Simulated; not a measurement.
Structures of equal composition on the (111)B surface of zinc-blende ZnS (S plane on top): 2x2 S adatom at T1; 2x2 S adatom at T4. The slabs share one bottom face, and each structure is named by its start. These are constructed structures in small cells; real faces may alloy, dewet or reconstruct in larger ones, and not all known structures of the face are among them. Slabs of about 13 Å with all that they carry, Fermi-Dirac smearing of 0.025 eV. Bottom of the slabs: H caps. Relaxed from the named starts with such symmetry as they have, on meshes of like density; energies extrapolated to zero smearing; no spin-orbit coupling, no U. Spin-polarised runs, if any, are marked in brackets, and their order is one that fits the cell; the others ran without spin. Where a second, spin-polarised start was run, the lower counts.

Host crystal: zinc-blende ZnS, with a band gap (PBE, scalar-relativistic without spin-orbit coupling).

Level of theory: PBE (plane waves to 420 eV, PAW).

**Question.** Put the candidates in order of energy per 1x1 cell, lowest first, for PBE.

**Answer.** 2x2 S adatom at T4 (0.000 eV (2 S–S bonds formed), gap 1.20 eV on the mesh), 2x2 S adatom at T1 (0.116 eV [spin, 1.8 μB a cell], no gap over 0.04 eV on the mesh)
